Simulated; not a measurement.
Start of a relaxation of (BN)7/(BeO)7 wurtzite (11-20) superlattice on BN (BN held in this type, which need not be the stable form):

```
CELL_PARAMETERS angstrom
      4.42457     0.00000     0.00000
      0.00000     4.22459     0.00000
      0.00000     0.00000    18.71688
ATOMIC_POSITIONS crystal
  B  0.00000 0.00000 0.00000
  N  0.00000 0.37600 0.00000
  B  0.66667 0.50000 0.00000
  N  0.66667 0.87600 0.00000
  B  0.50000 0.00000 0.06824
  N  0.50000 0.37600 0.06824
  B  0.16667 0.50000 0.06824
  N  0.16667 0.87600 0.06824
  B  0.00000 0.00000 0.13648
  N  0.00000 0.37600 0.13648
  B  0.66667 0.50000 0.13648
  N  0.66667 0.87600 0.13648
  B  0.50000 0.00000 0.20472
  N  0.50000 0.37600 0.20472
  B  0.16667 0.50000 0.20472
  N  0.16667 0.87600 0.20472
  B  0.00000 0.00000 0.27296
  N  0.00000 0.37600 0.27296
  B  0.66667 0.50000 0.27296
  N  0.66667 0.87600 0.27296
  B  0.50000 0.00000 0.34121
  N  0.50000 0.37600 0.34121
  B  0.16667 0.50000 0.34121
  N  0.16667 0.87600 0.34121
  B  0.00000 0.00000 0.40945
  N  0.00000 0.37600 0.40945
  B  0.66667 0.50000 0.40945
  N  0.66667 0.87600 0.40945
  Be 0.50000 0.00000 0.48088
  O  0.50000 0.37600 0.48088
  Be 0.16667 0.50000 0.48088
  O  0.16667 0.87600 0.48088
  Be 0.00000 0.00000 0.55549
  O  0.00000 0.37600 0.55549
  Be 0.66667 0.50000 0.55549
  O  0.66667 0.87600 0.55549
  Be 0.50000 0.00000 0.63011
  O  0.50000 0.37600 0.63011
  Be 0.16667 0.50000 0.63011
  O  0.16667 0.87600 0.63011
  Be 0.00000 0.00000 0.70472
  O  0.00000 0.37600 0.70472
  Be 0.66667 0.50000 0.70472
  O  0.66667 0.87600 0.70472
  Be 0.50000 0.00000 0.77934
  O  0.50000 0.37600 0.77934
  Be 0.16667 0.50000 0.77934
  O  0.16667 0.87600 0.77934
  Be 0.00000 0.00000 0.85396
  O  0.00000 0.37600 0.85396
  Be 0.66667 0.50000 0.85396
  O  0.66667 0.87600 0.85396
  Be 0.50000 0.00000 0.92857
  O  0.50000 0.37600 0.92857
  Be 0.16667 0.50000 0.92857
  O  0.16667 0.87600 0.92857
```

The numbers are results of PBE (plane waves to 420 eV, PAW), not measurements. No spin–orbit coupling. Its k-point mesh 6×6×2, Fermi–Dirac width 0.01 eV.

Held fixed: cell quantities a, b, angles; free forces relaxed under 0.02 eV/Å.

### Question
What does it relax into, and how much energy is released?

### Answer
The energy falls by 0.894 eV, and the end has space group Pmc2_1, which the start had and the run cannot lower.

```
CELL_PARAMETERS angstrom
      4.42457     0.00000     0.00000
      0.00000     4.22459     0.00000
      0.00000     0.00000    18.75519
ATOMIC_POSITIONS crystal
  B  0.99222 0.99948 0.00224
  N  0.99300 0.36300 0.00195
  B  0.67444 0.49948 0.00224
  N  0.67367 0.86300 0.00195
  B  0.50181 0.99168 0.06819
  N  0.49756 0.36664 0.06776
  B  0.16486 0.49168 0.06819
  N  0.16911 0.86664 0.06776
  B  0.00039 0.99287 0.13661
  N  0.99965 0.36742 0.13683
  B  0.66627 0.49287 0.13661
  N  0.66702 0.86742 0.13683
  B  0.50062 0.99245 0.20472
  N  0.49940 0.36715 0.20472
  B  0.16605 0.49245 0.20472
  N  0.16726 0.86715 0.20472
  B  0.00039 0.99287 0.27284
  N  0.99965 0.36742 0.27262
  B  0.66627 0.49287 0.27284
  N  0.66702 0.86742 0.27262
  B  0.50181 0.99168 0.34126
  N  0.49756 0.36664 0.34168
  B  0.16486 0.49168 0.34126
  N  0.16911 0.86664 0.34168
  B  0.99222 0.99948 0.40721
  N  0.99300 0.36300 0.40749
  B  0.67444 0.49948 0.40721
  N  0.67367 0.86300 0.40749
  Be 0.50336 0.99979 0.48007
  O  0.51526 0.38710 0.47907
  Be 0.16330 0.49979 0.48007
  O  0.15141 0.88710 0.47907
  Be 0.99825 0.00643 0.55527
  O  0.01275 0.38738 0.55592
  Be 0.66842 0.50643 0.55527
  O  0.65392 0.88738 0.55592
  Be 0.50004 0.00611 0.63019
  O  0.51087 0.38754 0.62987
  Be 0.16662 0.50611 0.63019
  O  0.15579 0.88754 0.62987
  Be 0.00040 0.00601 0.70472
  O  0.01059 0.38754 0.70472
  Be 0.66626 0.50601 0.70472
  O  0.65607 0.88754 0.70472
  Be 0.50004 0.00611 0.77926
  O  0.51087 0.38754 0.77958
  Be 0.16662 0.50611 0.77926
  O  0.15579 0.88754 0.77958
  Be 0.99825 0.00643 0.85418
  O  0.01275 0.38738 0.85353
  Be 0.66842 0.50643 0.85418
  O  0.65392 0.88738 0.85353
  Be 0.50336 0.99979 0.92938
  O  0.51526 0.38710 0.93038
  Be 0.16330 0.49979 0.92938
  O  0.15141 0.88710 0.93038
```
